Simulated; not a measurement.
The parent structure is W in the bcc (W type) structure (space group Im-3m, No. 229; relaxed with 0.1 eV smearing).

```yaml
crystal:
  lattice:
    - [-1.59190, 1.59190, 1.59190]
    - [1.59190, -1.59190, 1.59190]
    - [1.59190, 1.59190, -1.59190]
  atoms:
    - { symbol: W, position: [0.00000, 0.00000, 0.00000] }
```

Cartesian axes are those of the cell as printed.

Level of theory: PBE (plane waves to 420 eV, PAW, no spin-orbit coupling).

Strains are applied to the cell and any free atomic positions relax.

One change was made to it. Results:

```csv
quantity,base,after
shortest interatomic distance,2.757 Å,2.726 Å
energy relative to the base (free energy F),0 meV/atom,+8.3 meV/atom
```

### Question
Which of these changes matches the shifts?
(A) tensor shear ε_xy = +0.57 %
(B) tensor shear ε_xy = +2.00 %
(C) tensor shear ε_xy = +1.71 %

### Answer
C, tensor shear ε_xy = +1.71 %. For comparison, the energy relative to the base in the other runs: tensor shear ε_xy = +0.57 % gives +0.9 meV/atom; tensor shear ε_xy = +2.00 % gives +11 meV/atom.

No phonon test of stability was made. All final runs are without spin polarisation.

The program is a quantum-chemistry and plane-wave code.
